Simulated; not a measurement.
```
CELL_PARAMETERS angstrom
      0.00000     3.66799     3.74135
      3.66799     0.00000     3.74135
      3.66799     3.66799     0.00000
ATOMIC_POSITIONS crystal
  K  0.25000 0.25000 0.25000
  K  0.75000 0.75000 0.75000
  S  0.00000 0.00000 0.00000
```

No spin polarisation.

Calculations: PBEsol, no spin-orbit coupling. k-mesh 8×8×8 (Γ-centred); smearing 0.05 eV (Fermi–Dirac).

Problem. Predict the band gap and gap character.

Solution. 
- Band gap: 2.28 eV
- Gap character: indirect, M → Γ

The cells carry an imposed strain or load. No phonon test of stability was made. The cell was made from K$_{2}$S in the anti-fluorite structure (space group Fm-3m, No. 225) by this change: uniaxial strain ε_zz = +2.00 %.
